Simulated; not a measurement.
Functionals compared on CH3 on the 1x1 (110) surface of bcc V, one in a 2x2 cell, started at the site 'top V', in the program (plane waves, PAW). The structure was relaxed with PBE; the other rows are single points on it, each with its references at the same level. Cutoff 420 eV.

Set-up: 20 atoms, 6.1 Å thick at the start under the adsorbate (thin: gaps and levels are the slab's own); mesh 6x6x1; 0.1 eV smearing; dipole correction on; 8 atoms held, the rest relaxed; no symmetry held; spin-polarised, no spin-orbit, no U, no dispersion correction. The starting moment vanished. At the end it is bonded to 3 V. In PBE it is, or lies within 0.03 eV of, the lowest of the starts that converged. These notes are the PBE run's. Adsorption energies are against CH4(g) − ½ H2(g). A negative adsorption energy means that the adsorbate is more stable on the surface than in its reference.

```tsv
functional	adsorption energy (eV)	work function of the top face (eV)	change of the work function (eV)	magnetic moment of the cell (μB)	rough cost of the single point
PBE	-0.21	3.63	-1.10	0.00	–
RPBE	?	?	?	0.00	about 9 core-minutes (a rough figure)
```

What belongs in the gaps?


- RPBE, adsorption energy (eV): 0.04
- RPBE, work function of the top face (eV): 3.53
- RPBE, change of the work function (eV): -1.08

The program is a code for electronic structure.
